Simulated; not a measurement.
**CdSe: response to strain**

The reference is CdSe in the zinc blende structure (space group F-43m, No. 216).

```
CELL_PARAMETERS angstrom
      0.00000     3.06658     3.06658
      3.06658     0.00000     3.06658
      3.06658     3.06658     0.00000
ATOMIC_POSITIONS crystal
  Cd 0.00000 0.00000 0.00000
  Se 0.25000 0.25000 0.25000
```

Cartesian axes are those of the cell as printed.

Strains are applied to the cell and any free atomic positions relax.

Computed with r2SCAN, scalar-relativistic without spin-orbit coupling.

Notes on the quantities. pressure: mean of the normal stresses, compression positive; energy relative to the base: free energy F.

| variant | pressure | electron mass | energy relative to the base | shortest interatomic distance |
|---|---|---|---|---|
| base | 0.01 GPa | 0.093 mₑ (at Γ) | 0 meV/atom | 5.019 bohr |
| uniaxial strain ε_zz = −3.00 % | 1.67 GPa | 0.096 mₑ (at Γ) | +5.2 meV/atom | 4.969 bohr |
| uniaxial strain ε_zz = −2.50 % | 1.38 GPa | 0.096 mₑ (at Γ) | +3.6 meV/atom | 4.977 bohr |
| uniaxial strain ε_zz = −2.00 % | [?] | 0.095 mₑ (at Γ) | +2.3 meV/atom | 4.985 bohr |
| uniaxial strain ε_zz = −1.50 % | 0.81 GPa | 0.095 mₑ (at Γ) | +1.3 meV/atom | 4.994 bohr |
| uniaxial strain ε_zz = −1.00 % | 0.54 GPa | 0.094 mₑ (at Γ) | +0.6 meV/atom | 5.002 bohr |
| uniaxial strain ε_zz = −0.50 % | [?] | 0.094 mₑ (at Γ) | +0.2 meV/atom | [?] |

Question: What belongs in the blanks?

Answer: 
- uniaxial strain ε_zz = −2.00 %, pressure: 1.09 GPa
- uniaxial strain ε_zz = −0.50 %, pressure: 0.27 GPa
- uniaxial strain ε_zz = −0.50 %, shortest interatomic distance: 5.010 bohr

The levels and masses belong to the bands next to the band gap. Effective masses come from finite differences of ±0.01 Å⁻¹. Whether these cells are dynamically stable was not tested.
